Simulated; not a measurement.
CaNi$_{2}$ in the cubic Laves (MgCu2 type) structure (space group Fd-3m, No. 227; non-magnetic; a cell from a computed database, its experimental status unchecked)

CaNi2 is modelled in the cubic space group Fd-3m, origin choice 1 (No. 227), the cubic Laves (MgCu2 type) structure, Pearson symbol cF24. Conventional cell: a = b = c = 7.067 Å, α = β = γ = 90.00°. Ca on 8a has 12 Ni at 2.930 Å and 4 Ca at 3.060 Å. Ni on 16d sees 6 Ni at 2.498 Å and 6 Ca at 2.930 Å. (Neighbours: up to the widest gap in distance over summed covalent radii, below 1.35, at either atom.)
(The calculation used a cell of 6 atoms; values per cell refer to that cell.)

Computed with PBEsol, without spin-orbit coupling. k-mesh 12×12×12 (Γ-centred); smearing 0.05 eV (Fermi–Dirac).

- Volume per atom: 14.70 Å³
- Density: 5.93 g/cm³
- Band gap: zero
- Total energy: -4468.072 eV/atom (σ→0; compares only within this code and set-up)

Whether these cells are dynamically stable was not tested. Starting moments died away, wholly or in part, for the base; another magnetic solution may exist. All final runs are without spin polarisation.
